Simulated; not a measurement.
**A computed series for ZnTe: thickness series**

Base system: ZnTe in the zinc blende structure (space group F-43m, No. 216).

```
CELL_PARAMETERS angstrom
      0.00000     3.08955     3.08955
      3.08955     0.00000     3.08955
      3.08955     3.08955     0.00000
ATOMIC_POSITIONS crystal
  Te 0.75000 0.75000 0.75000
  Zn 0.00000 0.00000 0.00000
```

Cartesian axes are those of the cell as printed.

Free-standing slabs (2 atom(s) a layer) normal to [110] with 15 Å of vacuum; in-plane cell held at bulk.

All numbers come from PBE, PAW, 420 eV (no SOC).

Notes on the quantities. excess energy per area of both faces: slab less bulk energy over the cell's area: twice a surface energy; layer's space group: with vacuum.

```csv
case,thickness between the outermost nuclei,excess energy per area of both faces,layer's space group
1 layer,–,–,Pmm2 (No. 25)
2 layers,2.63 Å,[?],Pmn2_1 (No. 31)
3 layers,4.70 Å,0.52 J/m²,Pmm2 (No. 25)
4 layers,6.97 Å,0.47 J/m²,Pmn2_1 (No. 31)
5 layers,9.10 Å,0.48 J/m²,Pmm2 (No. 25)
6 layers,11.32 Å,0.48 J/m²,Pmn2_1 (No. 31)
7 layers,13.48 Å,0.48 J/m²,Pmm2 (No. 25)
```

**Question.** Some entries are withheld; estimate them.

**Answer.** 
- 2 layers, excess energy per area of both faces: 0.37 J/m²

Slab and bulk use different k-meshes, which limits the precision of the excess energy. Whether these cells are dynamically stable was not tested.
